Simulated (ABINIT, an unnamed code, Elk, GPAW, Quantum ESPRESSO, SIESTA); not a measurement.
**One structure in several programs: ZnO (P6_3mc, 4 atoms in the cell)**

Self-consistent single point, at a second geometry (lattice scaled by 0.98). First geometry:

```
CELL_PARAMETERS angstrom
      3.16451     0.00000     0.00000
     -1.58225     2.74055     0.00000
      0.00000     0.00000     5.10456
ATOMIC_POSITIONS crystal
  Zn 0.66667 0.33333 0.50059
  Zn 0.33333 0.66667 0.00059
  O  0.66667 0.33333 0.87972
  O  0.33333 0.66667 0.37972
```

Shared settings, as the unnamed code writes them: kpoints.mp_grid.grid = 10 10 5; scf.occupations.method = fixed. Potentials and cutoffs stand in the table.

```csv
code,model,ΔF from the first geometry (meV/atom),pressure (GPa),largest force (eV/Å),gap on the mesh (eV),cutoff
Quantum ESPRESSO,"PBE, PSlibrary PAW (PBE) pseudopotentials",99.1,30.27,0.007,0.958,55 Ry
GPAW,"PBE, GPAW PAW datasets PBE (gpaw-data 1.0.1)",100.2,–,0.005,0.967,950 eV
ABINIT,"PBE, PAW (JTH v2.0 PBE PAW)",97.4,30.76,0.008,0.971,816 eV
SIESTA,"GGA PBE, numerical atomic orbitals DZP, PseudoDojo PBE standard norm-conserving potentials (rewritten from UPF to PSML)",77.4,27.37,0.051,1.355,grid 350 Ry
Elk,"PBE, all-electron FP-LAPW, Elk's shipped species files, LAPW+lo basis",98.7,–,–,0.989,rgkmax 8
unnamed code,"PBE, default PAW files",98.4,30.71,0.005,0.977,420 eV
```

For Quantum ESPRESSO (by 0.9 GPa) the energy change implies a higher mean pressure, against the two pressures, than for the other programs: a sign of finite-basis (Pulay) stress.

A dash marks a value that a program does not give, or that is left out as unsure.

Gaps are read on the mesh.

The spread over the programs that give each value: ΔF from the first geometry within 22.8 meV/atom; pressure within 3.39 GPa; largest force within 0.046 eV/Å; gap on the mesh within 0.397 eV.

SIESTA uses small atom-centred bases, whose incompleteness enters pressures, forces and empty levels differently from a plane-wave cutoff. Elk treats all electrons, but the usual bases taken here (sphere radii, linearisation, local orbitals, empty states) were not tested for convergence, so the values are no reference for the others. The unnamed code's pressure is given at a fixed set of plane waves, as the other plane-wave codes print theirs; with its correction for the finite basis it is 31.51 GPa (the shift of 0.80 GPa shows how far the cutoff is from converged). The pressure of GPAW is left out: its cutoff lies under the one at which its stress was checked. In the pressure, SIESTA (by 3.34) lies more than 1 GPa from the median of the plane-wave programs. In the gap, SIESTA (by 0.386) lies more than 0.12 eV from the median of the plane-wave programs.

The starting cell comes from a database of computed structures (which also holds hypothetical and non-ambient phases and stackings), without a prior relaxation at this level. Its lattice was rescaled by a random factor within 2.5 % of one. For this run, on top of that: lattice scaled by 0.98.

Left out of this page: CP2K (unsound by tests on forces, stress, charge or solver warnings); FLEUR (with a known weakness of the program).

Keys are those of the unnamed code.
